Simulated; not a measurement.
Defect: Br vacancy in CaBr2 (Pnnm), charge state +1. Calculation: PBE, PAW (plane waves to 420 eV).

Settings: 48 host sites, the relaxed PBE lattice, the Γ point alone, smearing 0.01 eV, spin-restricted, no image-charge correction. Energies are static. The charge state is imposed; whether it is stable for some Fermi level was not computed. Forms of the defect that were not tried may lie lower.

Barriers: single points on a 2×2×2 k-point mesh shifted by half a step at the bands' geometries (they differ from the bands' own by up to 0.08 eV, and are uncertain by about as much).

The step: a nearby Br atom hops onto the vacant site; the atom moves 3.84 Å along (0.46, 0.14, 0.48) of the unit cell; the moving atom starts with neighbours Ca at 2.88, Ca at 2.93, Ca at 3.00 Å and ends with Ca at 2.91, Ca at 2.94, Ca at 2.97 Å.

**Question.** What migration barrier of this step does PBE, PAW give?

**Answer.** 0.38 eV, the same both ways. At the saddle the moving atom has neighbours Ca at 2.79, Ca at 2.95 Å. The saddle point's order was not checked.
